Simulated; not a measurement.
# BaNaIrH₆ (space group F-43m, No. 216; a cell from a computed database, its experimental status unchecked)

BaNaIrH6 has the cubic space group F-43m (No. 216), Pearson symbol cF36. Conventional cell: a = b = c = 7.7090 Å, α = β = γ = 90.00°. Na on 4c is surrounded by 12 H at 2.737 Å and, farther out, 4 Ir at 3.338 Å (tetrahedral). Ba on 4d is coordinated by 12 H at 2.737 Å and 4 Ir at 3.338 Å. H on 24f sees 1 Ir at 1.677 Å and 2 Ba and 2 Na at 2.737 Å. Ir on 4a sees 6 H at 1.677 Å and 4 Ba at 3.338 Å and 4 Na at 3.338 Å. (Cation-cation and far metal-metal contacts left out.)
(The calculation used a cell of 9 atoms; values per cell refer to that cell.)

Level of theory: Kohn–Sham DFT with the PBEsol functional, run with PAW and 420 eV plane waves, scalar-relativistic without spin-orbit coupling. Γ-centred 8×8×8 mesh, Fermi–Dirac width 0.05 eV.

| Item | Value |
|---|---|
| Volume per atom | 12.73 Å³ |
| Density | 5.20 g/cm³ |
| Band gap | 3.13 eV, indirect, Γ → X |
| Electron mass | 0.56 mₑ along k, 0.67 mₑ across |
| Lowest conduction-band minima above the VBM | X along ⟨100⟩ 3.13 eV; Γ 4.58 eV |
| Total energy | -2137.368 eV/atom (σ→0; compares only within this code and set-up) |

Spin-orbit coupling, missing from the scalar runs, can matter with Ir. Effective masses come from finite differences of ±0.01 Å⁻¹. Along k means along the line from Γ to the band edge. Stability against distortions was not tested.
